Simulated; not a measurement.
A geometry from early in the relaxation of a constructed model of the (100) surface of fcc Pt, a pseudomorphic layer of Mo in the host's stacking (bottom of the slab: a bare face, its two planes held).

```xyz
7
Lattice="2.8072 0.0000 0.0000 0.0000 2.8072 0.0000 0.0000 0.0000 28.5000" Properties=species:S:1:pos:R:3 pbc="T T T"
Pt     1.4036     1.4036     8.1495
Pt     0.0000     0.0000    10.1345
Pt     1.4036     1.4036    12.1195
Pt     0.0000     0.0000    14.1045
Pt     1.4036     1.4036    16.0895
Pt     0.0000     0.0000    18.0745
Mo     1.4036     1.4036    20.3505
```

Set-up: 7 atoms, 12.2 Å thick at the start; mesh 13x13x1; 0.1 eV smearing; dipole correction on; one frame; held to the start's symmetry, so lower structures may exist; no spin, no spin-orbit, no U.

Q: Which of the free atoms feel forces over three tenths of the largest in PBE, and what are they? Held atoms (counted from 1): 1, 2.

A: 

```json
[
 {"atom": "Pt6", "Fx (eV/Å)": "0.00", "Fy": "0.00", "Fz": "2.16"},
 {"atom": "Mo7", "Fx (eV/Å)": "0.00", "Fy": "0.00", "Fz": "-1.94"}
]
```
